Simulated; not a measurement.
For CsCl-type SrTe (model structure), PBE (PAW) gives:

| Property | Value |
|---|---|
| lattice constant a | 4.085 Å |
| formation enthalpy | -1.509 eV/atom |

Question: What does HSE06 (plane waves, PAW) give for the same quantities?

Answer: 
- lattice constant a: 4.069 Å (shrinks by 0.4 %)
- formation enthalpy: -1.698 eV/atom (moves by -0.189 eV/atom)

Changes are worked out from the printed values.

Unless a cell is named, each level is at its own relaxed cell (PBE 34.09, HSE06 33.68 Å³/atom).

Levels without +SOC leave out spin–orbit coupling, which shifts energies and cells of such heavy elements.

Caveats: exact exchange on metals is sensitive to the k mesh and can open a false gap (HSE06). The program's density-functional and Hartree–Fock values are scalar-relativistic unless marked +SOC, with PAW data made under PBE.

A model structure was made by putting elements into a prototype or built by hand; it is no filed structure, need not be a known phase, and can be a saddle point held by its symmetry.
